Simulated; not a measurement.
Slabs of growing thickness of the unreconstructed (111) surface of fcc Cu, cut through 3 bonds a cell: one cell (area 5.706 Å²), one k-mesh (17x17x1), Fermi-Dirac smearing 0.1 eV, no spin, all atoms relaxed, both faces alike. ε = E − N × (-6625.10 eV), an offset taken to keep the numbers short.

Calculation: PBE (plane waves to 420 eV, PAW).

```json
[
 {"atoms N": "4", "ε (eV)": "0.652", "work function (eV)": "4.78"},
 {"atoms N": "5", "ε (eV)": "0.561", "work function (eV)": "4.78"},
 {"atoms N": "6", "ε (eV)": "0.517", "work function (eV)": "4.80"},
 {"atoms N": "7", "ε (eV)": "0.415", "work function (eV)": "4.81"},
 {"atoms N": "8", "ε (eV)": "0.365", "work function (eV)": "4.80"},
 {"atoms N": "10", "ε (eV)": "0.210", "work function (eV)": "4.81"},
 {"atoms N": "12", "ε (eV)": "?", "work function (eV)": "4.80"}
]
```

Fit ε = 2Aγ + N δ to the rows given, find the surface energy γ and predict ε for the thickest slab.

Least squares gives δ = -0.0726 eV an atom and an intercept of 0.937 eV, so γ = 0.937/(2 × 5.706) eV/Å² × 16.02 = 1.32 J/m². For N = 12: 0.937 + 12 × (-0.0726) = 0.066 eV; the run gave 0.053 eV, 0.013 eV from the prediction. Against a separate bulk run in a cell laid along the same planes the thickest slab gives γ = 1.31 J/m².

Left out: N = 2, N = 3 (under 5 Å); 3 runs of this family that did not converge or found no flat vacuum level.
